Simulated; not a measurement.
**VPbO3, response to strain**

Take VPbO$_{3}$ (space group P4mm, No. 99; a = 3.752 Å, c = 4.733 Å; ferromagnetic) as the base. Axes: x, y, z lie along a, b, c of the conventional cell.

Strains are applied to the cell and any free atomic positions relax; under biaxial strain the out-of-plane vector relaxes too.

Level of theory: DFT with PBEsol, PAW potentials and a 420 eV plane-wave cutoff, no spin-orbit coupling, earlier PAW set.

Notes on the quantities. pressure: mean of the normal stresses, compression positive.

```csv
change,largest site moment,pressure,space group
base,0.67 μB,0.0 GPa,P4mm (No. 99)
"biaxial strain +4.79 %, plane normal [001], relaxed out of plane",0.11 μB,-4.4 GPa,P4/mmm (No. 123)
isotropic strain −5.70 %,0.61 μB,23.2 GPa,P4mm (No. 99)
isotropic strain −1.25 %,0.67 μB,3.2 GPa,P4mm (No. 99)
isotropic strain −1.13 %,0.67 μB,2.9 GPa,P4mm (No. 99)
isotropic strain +0.19 %,0.67 μB,-0.4 GPa,P4mm (No. 99)
isotropic strain +3.80 %,0.67 μB,-6.5 GPa,P4mm (No. 99)
uniaxial strain ε_zz = −1.65 %,0.67 μB,0.8 GPa,P4mm (No. 99)
```

Other magnetic orders, which the real material may have, were not ruled out. No phonon test of stability was made. No Hubbard U is applied, and correlation can decide whether such a compound is a metal. Under biaxial strain +4.79 %, plane normal [001], relaxed out of plane the cell ends below the base's energy or with stress of the wrong sign: the atoms slid into a distortion or the cell is elastically unstable, so the base is not a stable minimum at this level.
